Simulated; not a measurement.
SnS (Cmcm, No. 63; start mp-559676; the space group of the high-temperature form, while room-temperature SnS is Pnma): formation enthalpy by level of theory

No measured value is used here.

| level (code) | value (eV/atom) |
|---|---|
| LDA | -0.492 |
| PBE | (withheld) |
| PBEsol | -0.477 |
| PBE-D3(BJ) | -0.514 |
| PBE-D4 | -0.517 |

Some entries are withheld; supply them.


- PBE, value (eV/atom): -0.461

Density-functional levels without +SOC have no spin–orbit coupling, which shifts binding energies of heavy elements. LDA, PBE, PBEsol, PBE-D3(BJ), PBE-D4: the relaxation could not lower the start's symmetry, so the cell can be a saddle point above a distorted one. Each level is taken at its own relaxed cell; values are static-lattice 0 K energies relative to β-Sn and α-S. In the PBE-D4 run a distance lies near a switch of the dispersion term, which can move the cell. The program's density-functional and Hartree–Fock values are scalar-relativistic unless marked +SOC, with PAW data made under PBE.

A start named mp-… is a Materials Project structure, which can be a computed phase never made.
